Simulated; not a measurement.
CH3 on the 1x1 (101) surface of anatase TiO2 (cut with top plane O), one in a 2x1 cell, energies for each (39.6 Å²). Energies are against CH4(g) − ½ H2(g), without zero-point or thermal terms; each row is named by its start. No converged result for: 4 more starts.

Host crystal: anatase TiO2, with a band gap (PBE, scalar-relativistic without spin-orbit coupling).

Method: PBE (plane waves to 420 eV, PAW).

Slab: 40 atoms, 9.4 Å thick at the start under the adsorbate (thin: gaps and levels are the slab's own); k 3x4x1, smearing 0.01 eV, dipole-corrected; 14 atoms held, the rest relaxed; each run with such symmetry as its start has; spin-polarised, no spin-orbit, no U, no dispersion correction.

A negative adsorption energy means that the adsorbate is more stable on the surface than in its reference. Starts that drift may end in the same place. Heights count from the host atoms within 0.3 Å of the top one. Moments of ungapped slabs depend on the mesh.

```csv
starting site,E_ads (eV),height (Å),nearest host atom (Å),bonded to,change of the vacuum step (eV),lateral drift (Å),moment (μB)
over Ti at depth 0.9 Å,2.30,1.83,Ti 2.84,none (radical),-0.69,0.9,1.0
over Ti at depth 1.4 Å,1.49,1.34,O 1.42,O,-1.72,1.1,0.5
bridge O-O (span 2.8 Å),2.30,1.83,Ti 2.84,none (radical),-0.69,1.7,1.0
```
